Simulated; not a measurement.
(MgO)12/(NbN)8 rock salt (110) superlattice on NbN (NbN started in this type, which need not be the stable form) (the substrate's cell is 0.2 % off cubic on its mesh, so the two in-plane strains differ)

A (110) superlattice of 12 layers of MgO and 8 of NbN (both started in the rock salt type), in-plane lattice that of NbN; the cell holds Mg12O12Nb8N8; on relaxing, the NbN layer distorts away from ideal rock salt: Nb and N of each plane move apart along the normal, and the Nb planes pair; the substrate's cell, relaxed on its own mesh, departs from cubic by 0.2 %.

These are PBE (plane waves to 420 eV, PAW) values and carry that method's errors. No spin–orbit coupling; the runs are not spin-polarised. Its k-point mesh 12×8×2, Fermi–Dirac width 0.05 eV.

| Quantity | Result |
|---|---|
| period | 30.61 Å |
| in-plane lattice vector | 3.128 Å |
| strain of bulk MgO held on this lattice, in plane and along the normal | +4.01 and +3.83 %, then -1.28 % |
| band offsets | not given, since the middle of a layer isn't like its bulk (the averaged potential bends, or planes rumple or pair) |

```xyz
40
Lattice="3.1284 0.0000 0.0000 0.0000 4.4167 0.0000 0.0000 0.0000 30.6065" Properties=species:S:1:pos:R:3 pbc="T T T"
Mg     0.0000     0.0000     0.0223
O      0.0000     2.2083     0.0004
Mg     1.5642     2.2083     1.4813
O      1.5642     0.0000     1.5100
Mg     0.0000     0.0000     2.9820
O      0.0000     2.2083     2.9677
Mg     1.5642     2.2083     4.4590
O      1.5642     0.0000     4.4666
Mg     0.0000     0.0000     5.9485
O      0.0000     2.2083     5.9442
Mg     1.5642     2.2083     7.4305
O      1.5642     0.0000     7.4335
Mg     0.0000     0.0000     8.9179
O      0.0000     2.2083     8.9149
Mg     1.5642     2.2083    10.3998
O      1.5642     0.0000    10.4041
Mg     0.0000     0.0000    11.8893
O      0.0000     2.2083    11.8817
Mg     1.5642     2.2083    13.3664
O      1.5642     0.0000    13.3806
Mg     0.0000     0.0000    14.8671
O      0.0000     2.2083    14.8384
Mg     1.5642     2.2083    16.3260
O      1.5642     0.0000    16.3480
Nb     0.0000     0.0000    18.1200
N      0.0000     2.2083    17.8283
Nb     1.5642     2.2083    19.3911
N      1.5642     0.0000    19.6479
Nb     0.0000     0.0000    21.2375
N      0.0000     2.2083    20.9919
Nb     1.5642     2.2083    22.5415
N      1.5642     0.0000    22.7912
Nb     0.0000     0.0000    24.4134
N      0.0000     2.2083    24.1637
Nb     1.5642     2.2083    25.7174
N      1.5642     0.0000    25.9630
Nb     0.0000     0.0000    27.5638
N      0.0000     2.2083    27.3070
Nb     1.5642     2.2083    28.8348
N      1.5642     0.0000    29.1266
```
